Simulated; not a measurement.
The starting structures come from a database of crystals and need not be the phases stable at ambient conditions.

Data:

```
TiO2
1.0
    4.54535     0.00000     0.00000
    0.00000     5.51962     0.00000
    0.00000     0.00000     4.90920
Ti O
4 8
Direct
  0.50000   0.32701   0.75000
  0.50000   0.67299   0.25000
  0.00000   0.17299   0.25000
  0.00000   0.82701   0.75000
  0.27145   0.38172   0.08135
  0.72855   0.61828   0.91865
  0.22855   0.11828   0.58135
  0.77145   0.88172   0.41865
  0.77145   0.11828   0.91865
  0.22855   0.88172   0.08135
  0.72855   0.38172   0.41865
  0.27145   0.61828   0.58135
```

Space group of this cell: Pbcn. The cell is taken as given; by r2SCAN its mean pressure is -1.2 GPa.

All values below come from r2SCAN (plane waves, PAW).

The current runs along the normal of the first two printed vectors; no spin-orbit coupling. Scaled by the factor s: all lengths (ions clamped). Meshes 8×6×6 and 8×6 across the current in all rows.

```
s     mean pressure (GPa)  band gap (eV)
----  -------------------  -------------
0.98                 16.0           3.22
1.00                 -1.2           2.99
1.02                -14.3              ?
```

Take the slope of the band gap against ln s from the two given rows, extrapolate to s = 1.02, and say what the run there gives.

Slope = (3.22 − 2.99) / ln 0.98 = -11.4 eV. The line gives 2.99 + (-11.4) × ln 1.02 = 2.76 eV. The run gives 2.77 eV, 0.01 eV over the line, 2 % of the predicted step.
